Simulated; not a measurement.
Base system: Cu3N (space group Pm-3m, No. 221; a = 3.765 Å). Axes: x, y, z lie along the cube axes.

The change: uniaxial stress, 0.5 GPa tension along x; all other stress components relax to zero.

Levels (PAW): PBEsol (420 eV, no spin-orbit coupling); r2SCAN (500 eV, without spin-orbit coupling); HSE06 (420 eV, spin-orbit coupling left out).

At the geometry relaxed with PBEsol, these levels gave the following band gaps, in shuffled order: (a) zero, (b) 0.17 eV, (c) 0.80 eV.

Match each gap to its level.

(a) PBEsol; (b) r2SCAN; (c) HSE06.

Single points use the geometry relaxed with PBEsol. The hybrid gap comes from the SCF mesh plus the semilocal run's edge points and a few special points and is an upper bound. Load acts through the strain it causes; cell and atoms are relaxed under it. Stability under load was not tested beyond the relaxation. The final runs are not spin-polarised. Gaps under 0.05 eV, about the width of the smearing, are given as zero. The zero or small gap of Cu3N can change with the level of theory.
